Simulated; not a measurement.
Levels about the gap of amorphous In$_{9}$Ga$_{9}$Zn$_{9}$O$_{38}$Ti (66 atoms in a cell of 834 Å³, 5.79 g/cm³; zone centre alone, so wide bands show as single levels with stretches between that a denser mesh fills), at the geometry that PBE relaxed, where it gives 1.4 GPa on a denser mesh. The participation number counts the atoms over which a state spreads; weights are charges in smoothed Voronoi cells. The levels come from a single point, so bond lengths are those of that geometry. Method of the levels: PBE, scalar-relativistic without spin-orbit coupling. Sampling: the zone centre alone; Fermi-Dirac width 0.02 eV; no spin polarisation. At PBE the levels at the filled edge of the gap are localised (band-tail or defect states).

The cell was made by melting and quenching with the CHGNet potential and then relaxed with DFT. O atoms were pushed apart under 1.9 Å during the dynamics, to hinder bonds among them. The hot cell started wider than the set density and was brought back towards it in steps. It is the lowest in DFT energy of 2 quenches. It is a model cell: composition and starting density were chosen by hand, and all elements were melted together. No dispersion term was used. Its density started from a set value of 5.79 and ended at 5.79 g/cm³. Cooling (nominally 260 K/ps over its main leg) ran many orders faster than in experiment, which tends to leave more defects and strain. Values belong to this one cell and scatter from quench to quench. The volume was held where the preparation left it and the shape relaxed, at a PBE pressure of 1.4 GPa. Stress components on the final sampling reach 1.4 GPa.

```
E - E(highest filled), eV  filling  participation number        largest on  weight O  weight Ti  weight In  weight Zn
-------------------------  -------  --------------------  ----------------  --------  ---------  ---------  ---------
-0.28                       filled                  17.5   O, 3 neighbours      0.89       0.00       0.02       0.06
-0.24                       filled                  21.3   O, 3 neighbours      0.87       0.01       0.02       0.08
-0.20                       filled                  18.2   O, 3 neighbours      0.86       0.01       0.02       0.10
-0.18                       filled                  18.9   O, 3 neighbours      0.86       0.01       0.01       0.10
-0.09                       filled                  18.1   O, 4 neighbours      0.88       0.01       0.02       0.07
-0.04                       filled                  11.7   O, 3 neighbours      0.82       0.00       0.01       0.15
0.00                        filled                  10.0   O, 3 neighbours      0.93       0.00       0.02       0.03
1.07                         empty                  58.6  In, 5 neighbours      0.52       0.01       0.22       0.14
3.34                         empty                   5.3  Ti, 6 neighbours      0.36       0.42       0.17       0.03
3.58                         empty                  18.1  Ti, 6 neighbours      0.49       0.16       0.23       0.08
3.76                         empty                   7.4  Ti, 6 neighbours      0.41       0.35       0.14       0.04
3.79                         empty                   4.4  Ti, 6 neighbours      0.35       0.47       0.13       0.03
3.93                         empty                   6.5  Ti, 6 neighbours      0.39       0.37       0.14       0.05
3.97                         empty                  31.8  In, 5 neighbours      0.56       0.08       0.23       0.07
```

Most localised among these is the empty level at +3.79 eV, on a Ti atom, which has 6 neighbours (O 1.83 Å, O 1.90 Å, O 2.02 Å, O 2.03 Å, O 2.04 Å, O 2.22 Å).
